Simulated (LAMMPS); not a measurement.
Melts of Cu (fcc) with 25 % of Cu sites Ni cooled to 300 K at several rates.

Method: classical MD, pair style eam, the elements' _smf7.eam files (smf7), run in LAMMPS.

```
cooling rate (K/s)         state                  density  coordination number of Cu by Ni        rough cost
------------------  ------------  -----------------------  -------------------------------  ----------------
1e+12               crystallised  8.59 g/cm³ (one sample)         2.81 (counted to 3.10 Å)   50 core-minutes
1e+13               part crystal  8.44 g/cm³ (one sample)         2.94 (counted to 3.26 Å)    6 core-minutes
1e+14                      glass  8.38 g/cm³ (one sample)         3.06 (counted to 3.30 Å)  2.8 core-minutes
```

The sample cooled at 1e+13 K/s is only partly ordered: its energy and pair distribution lie nearer to the glass than to the crystal.

Costs are rough and include melting and analysis.

Caution (rows 1e+12; 1e+13): the cell keeps the atom count and shape of the starting crystal, which eases freezing.
